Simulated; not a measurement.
Terminations of the (10-11) face of TiB2 against the chemical potential of B. Δμ(B) runs from -1.60 eV (Ti-rich) to 0 (B-rich), a span set by the bulk's formation energy; reservoirs: alpha boron, hcp Ti. Values are surface energies in J/m², without vibrational terms. Labels give the top and bottom planes; other terminations than these are not in the comparison.

All values below come from PBE (plane waves to 420 eV, PAW).

Terminations: B / B (stoichiometric); Ti / Ti (excess 1 Ti).

**Question.** Which termination is lowest at each limit, and at what surface energy?

**Answer.** Ti-rich: B / B (stoichiometric), 3.14 J/m²; B-rich: B / B (stoichiometric), 3.14 J/m².
